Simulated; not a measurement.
Ir: response to strain

The reference is Ir in the fcc (Cu type) structure (space group Fm-3m, No. 225; relaxed with 0.1 eV smearing).

```
Ir
1.0
    0.00000     1.90592     1.90592
    1.90592     0.00000     1.90592
    1.90592     1.90592     0.00000
Ir
1
Direct
  0.00000   0.00000   0.00000
```

Cartesian axes are those of the cell as printed.

Strains are applied to the cell and any free atomic positions relax.

The values are results of LDA/PAW, no spin-orbit coupling, not measurements.

Candidates:
(a) uniaxial strain ε_zz = +3.00 %
(b) uniaxial strain ε_zz = −1.00 %
(c) uniaxial strain ε_zz = +1.50 %
(d) uniaxial strain ε_zz = −0.50 %

Notes on the quantities. energy relative to the base: free energy F.

### Question
Order them by energy relative to the base, lowest first.

### Answer
(d) uniaxial strain ε_zz = −0.50 % (+0.7 meV/atom), (b) uniaxial strain ε_zz = −1.00 % (+3.0 meV/atom), (c) uniaxial strain ε_zz = +1.50 % (+6.3 meV/atom), (a) uniaxial strain ε_zz = +3.00 % (+24 meV/atom)

No phonon test of stability was made. All final runs are without spin polarisation.
